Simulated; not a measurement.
We consider wurtzite ZnTe (metastable phase), described by LDA (plane waves, PAW).

Settings: plane-wave cutoff 520 eV, 12×12×6 k mesh (along the axes of the cell as run), Fermi–Dirac smearing 0.01 eV, scalar-relativistic PAW data made under PBE.

Shape and atoms are relaxed at each volume.

The direct gap at Γ against volume; x = 100 ln(V/26.930 Å³). One gap is withheld.

| V (Å³/atom) | x | gap (eV) |
|---|---|---|
| 25.853 | -4.08 | ? |
| 26.392 | -2.02 | 1.408 |
| 26.930 | 0.00 | 1.309 |
| 27.469 | 1.98 | 1.211 |
| 28.008 | 3.92 | 1.117 |

Fit a straight line to the rows shown, give the volume deformation potential and predict the withheld gap.

Means of the 4 rows: x̄ = 0.970, ȳ = 1.2612 eV. Σ(x − x̄)(y − ȳ) = -0.9614 and Σ(x − x̄)² = 19.604, so the slope is -0.0490 eV per unit of x, and dE_g/d ln V = -4.9 eV. At x = -4.08: 1.2612 + (-0.0490) × (-4.08 − (0.970)) = 1.509 eV. The run gives 1.514 eV, 0.005 eV above the line.

Spin–orbit coupling is not included; with these elements it can move the gap by several tenths of an eV or more.
